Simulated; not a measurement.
The parent structure is Rh in the fcc (Cu type) structure (space group Fm-3m, No. 225; a = 3.830 Å). Axes: x, y, z lie along the cube axes.

The values are results of PBE (plane waves to 420 eV, PAW, no spin-orbit coupling), not measurements.

Base values:

| Quantity | Value |
|---|---|
| Shortest interatomic distance | 5.118 bohr |
| Pressure | 0.0 GPa |

It is then changed as follows: a pure shear with ε_xy = ε_yx = 0.0086, atoms relaxed at fixed cell.

Q: Predict the new energy relative to the base, shortest interatomic distance and pressure.

A: The energy increases by 2.4 meV/atom; the shortest interatomic distance shrinks by 0.044 bohr, from 5.118 bohr to 5.074 bohr; the pressure (mean of the normal stresses, compression positive) hardly moves (0.0 GPa against 0.1 GPa).

Without a gap, meshes like the base's 21×21×21 leave anisotropic stresses uncertain by several tenths of a GPa, and small strain energies with them. The cells carry an imposed strain or load. Stability against distortions was not tested. The final runs are not spin-polarised.

The program is a code for electronic structure.
